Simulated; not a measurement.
Results of LDA (plane waves, PAW) for CsCl-type PrAg.

Numerical settings: plane-wave cutoff 500 eV, 14×14×14 k mesh, Fermi–Dirac smearing 0.1 eV, spin-polarised start, scalar-relativistic PAW data made under PBE.

Cell (relaxed at this level):

```
AgPr
1.0
    3.61832     0.00000     0.00000
    0.00000     3.61832     0.00000
    0.00000     0.00000     3.61832
Pr Ag
1 1
Cartesian
  1.80916   1.80916   1.80916
  0.00000   0.00000   0.00000
```

**Question.** Estimate the magnetic moment (largest site, within a sphere) that the calculation returns.

**Answer.** 
* **magnetic moment (largest site, within a sphere)**: 2.22 μB

The run finds no gap.

Note: the magnetic order was assumed, not searched for or taken from measurement; the 4f shell is treated without U or exact exchange, so its levels and filling can be wrong; the volume lies 12 % below that of the published cell.

Moments are spin moments.

Spin–orbit coupling is not included.

The result took around 100 core-seconds (rough).
